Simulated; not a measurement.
Base system: Ti₂O₃ (space group P2_1/m, No. 11; a cell from a computed database, its experimental status unchecked).

```xyz
10
Lattice="4.9920 0.0000 0.0000 0.0000 2.9282 0.0000 -1.8644 0.0000 7.3281" Properties=species:S:1:pos:R:3 pbc="T T T"
Ti    -0.4125     0.7321     4.8255
Ti     3.5401     2.1962     2.5026
Ti     1.1497     0.7321     0.1337
Ti     1.9780     2.1962     7.1944
O     -1.2622     2.1962     6.0779
O      4.3898     0.7321     1.2502
O      0.1436     2.1962     3.7026
O      2.9841     0.7321     3.6255
O      1.0006     0.7321     6.1909
O      2.1270     2.1962     1.1372
```

Cartesian axes are those of the cell as printed.

Method: PBEsol, PAW, 420 eV (without spin-orbit coupling).

Base values:

The pressure is 0.0 GPa.

Modification: the cell is compressed by 5.05 % along x with no lateral relaxation, atoms relaxed at fixed cell.

**Question.** How does this affect the largest internal atomic displacement, energy relative to the base and pressure?

**Answer.** The largest internal atomic displacement amounts to 0.062 Å; the energy increases by 19 meV/atom; the pressure (mean of the normal stresses, compression positive) goes from zero to 7.1 GPa.

The cells carry an imposed strain or load. Stability against distortions was not tested. No Hubbard U is applied, and correlation can decide whether such a compound is a metal. All final runs are without spin polarisation.
